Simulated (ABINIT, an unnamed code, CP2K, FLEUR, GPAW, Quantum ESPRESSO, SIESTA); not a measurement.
# Code comparison for TlCuO2 (P6_3/mmc, 8 atoms in the cell)

Self-consistent single point.

```
TlCuO2
1.0
    3.53703     0.00000     0.00000
   -1.76852     3.06316     0.00000
    0.00000     0.00000    11.77167
Tl Cu O
2 2 4
Cartesian
  0.00000   0.00000   5.88584
  0.00000   0.00000   0.00000
  0.00000   2.04211   2.94292
  1.76852   1.02105   8.82875
  0.00000   2.04211   4.75964
  1.76852   1.02105   7.01203
  1.76852   1.02105  10.64547
  0.00000   2.04211   1.12620
```

All programs got the same cell, k-point mesh and kind of occupations (in the unnamed code's words: kpoints.mp_grid.grid = 9 9 3; scf.occupations.method = gaussian; scf.occupations.width = 0.05 eV); potentials, basis and cutoffs are each program's usual ones.

```
code                                                                                                                                      model  pressure (GPa)  largest force (eV/Å)  k-points           cutoff
----------------  -----------------------------------------------------------------------------------------------------------------------------  --------------  --------------------  --------  ---------------
Quantum ESPRESSO                                                                           PBEsol, GBRV 1.5 ultrasoft (PBESOL) pseudopotentials           -4.33                 0.081        24            50 Ry
FLEUR                                                                           PBEsol, all-electron FLAPW (FLEUR), scalar-relativistic valence               –                 0.130        24  Kmax 4.7 1/bohr
unnamed                                                                                                         PBEsol, PAW files made with PBE           -4.49                 0.149        24          default
GPAW                                                                                      PBEsol, GPAW PAW datasets PBEsol (made by gpaw-setup)               –                 0.257        24           900 eV
ABINIT                                                                                       PBEsol, PAW (JTH v2.0 PBE PAW, files made for PBE)           -4.31                 0.081        24            60 Ry
SIESTA            GGA PBEsol, numerical atomic orbitals DZP, PseudoDojo PBEsol standard norm-conserving potentials (rewritten from UPF to PSML)           -5.54                 0.233       122      grid 300 Ry
CP2K                                                                 PBEsol, GPW, DZVP-MOLOPT-SR-GTH basis, GTH-PBE potentials (GTH_POTENTIALS)           -1.03                 0.127       122      grid 600 Ry
```

A dash marks a value that a program does not give, or that is left out as unsure.

No clean gap comes from Quantum ESPRESSO, the unnamed code, GPAW, ABINIT, SIESTA and CP2K: levels at the Fermi energy touch, overlap or are partly filled at this smearing.

The spread over the programs that give each value: pressure within 4.51 GPa; size of the largest force within 0.176 eV/Å. This hides a difference of sign: the forces on the oxygen atoms from GPAW, SIESTA and CP2K point the opposite way to those from Quantum ESPRESSO, the unnamed code and ABINIT.

The starting cell comes from a database of computed structures (which also holds hypothetical and non-ambient phases and stackings), without a prior relaxation at this level. On the unnamed code's run: Spin-orbit coupling is off. Spin polarisation is off, so a magnetic state, if there is one, cannot be reached. In the base run, with a pressure of about -4 GPa the cell is away from its equilibrium volume at this level. The run gives no clean gap (levels at the Fermi energy touch, overlap or are partly filled at this smearing), which alone does not show that the compound is a metal.

Why do the programs differ, and what cannot be compared?

Differences of this kind can come from the potentials, where these differ, and from what each basis and cutoff leave unconverged. The valence holds different numbers of electrons (Quantum ESPRESSO 88, FLEUR 72, the unnamed code 88, GPAW 72, ABINIT 88, SIESTA 88, CP2K 72). The zero of total energies and Fermi levels follows the potentials and each program's conventions, so they are not compared here. SIESTA and CP2K use small atom-centred bases, whose incompleteness enters pressures, forces and empty levels differently from a plane-wave cutoff. FLEUR treats all electrons, but the usual bases taken here (sphere radii, linearisation, local orbitals, empty states) were not tested for convergence, so the values are no reference for the others. The unnamed code's pressure is given at a fixed set of plane waves, as the other plane-wave codes print theirs; with its correction for the finite basis it is -4.23 GPa (the shift of 0.26 GPa shows how far the cutoff is from converged). The pressure of GPAW is left out: its cutoff lies under the one at which its stress was checked. The programs reduce the same mesh by symmetry to different extents, which changes the work and not the result. In the pressure, SIESTA (by 1.21) and CP2K (by 3.30) lie more than 1 GPa from the median of the plane-wave programs. In the force vectors, GPAW (by 0.338), SIESTA (by 0.314) and CP2K (by 0.208) lie more than 0.08 eV/Å from the median of the plane-wave programs.

Keys are those of the unnamed code.
